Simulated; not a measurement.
**Several settings converged on PdIn (Pm-3m, 2 atoms in the cell)**

```
CELL_PARAMETERS angstrom
      3.25975     0.00000     0.00000
      0.00000     3.25975     0.00000
      0.00000     0.00000     3.25975
ATOMIC_POSITIONS crystal
  In 0.50000 0.50000 0.50000
  Pd 0.00000 0.00000 0.00000
```

Base method: PBE (plane waves, PAW).

Base settings: basis.ecutwfc = 420 eV; kpoints.mp_grid.grid = 10 10 10; hamiltonian.xc = pbe; hamiltonian.pseudopotentials = {kind: paw} (the program's default PAW files); scf.occupations.method = gaussian; scf.occupations.width = 0.1 eV.

**Zone-centre phonons against the cutoff**

In this ladder: phonons.method = dfpt.

The mesh stays at the base's, so the ladder's end is converged at best in this setting alone.

Frequencies are those of the unrelaxed cell, without the LO-TO term of polar crystals.

Only quantities that move along the ladder and can be compared are tabulated.

| basis.ecutwfc | highest zone-centre frequency (cm⁻¹) |
|---|---|
| 210 eV | 0.0 |
| 250 eV | 148.3 |
| 295 eV | 153.3 |
| 355 eV | 148.2 |
| 420 eV | 147.8 |
| 505 eV | 147.5 |
| 630 eV | 147.5 |

Coarsest basis.ecutwfc that holds the highest zone-centre frequency within 2 cm⁻¹ of the last step, with all finer ones: 355 eV; the step before is off by 5.8 cm⁻¹. At 210 eV no optical mode has a real, non-zero frequency, so the 0.0 is that of the acoustic modes: an artefact of too small a basis, not a soft mode of the crystal.

**The force threshold of a relaxation**

On PdIn (P4mm, 2 atoms in the cell): one atom moved by 0.15 angstrom.

In this ladder: relax = atoms.

The mesh stays at the base's, so the ladder's end is converged at best in this setting alone.

Only quantities that move along the ladder and can be compared are tabulated.

| relax.f_tol | free energy less the last step's (meV/atom) | largest force left (eV/Å) | relaxation steps |
|---|---|---|---|
| 0.2 eV/Å | 0.78 | 0.1178 | 2 |
| 0.1 eV/Å | 0.00 | 0.0007 | 3 |
| 0.05 eV/Å | 0.00 | 0.0008 | 3 |
| 0.03 eV/Å | 0.00 | 0.0009 | 3 |
| 0.02 eV/Å | 0.00 | 0.0009 | 4 |
| 0.01 eV/Å | 0.00 | 0.0009 | 4 |
| 0.005 eV/Å | 0.00 | 0.0009 | 4 |
| 0.002 eV/Å | 0.00 | 0.0009 | 4 |
| 0.001 eV/Å | 0.00 | 0.0009 | 4 |

Coarsest relax.f_tol that holds the free energy within 0.5 meV/atom of the last step, with all finer ones: 0.1 eV/Å; the step before is off by 0.78 meV/atom.

Coarsest relax.f_tol that holds the largest force left within 0.005 eV/Å of the last step, with all finer ones: 0.1 eV/Å; the step before is off by 0.12 eV/Å.

On the base run: the starting cell has typed, rounded lattice constants, without a prior relaxation at this level. Its lattice was rescaled by up to half a per cent. Spin polarisation is off. In the base run, with a pressure of about 5 GPa the cell is away from its equilibrium volume at this level.

Keys are those of the program.
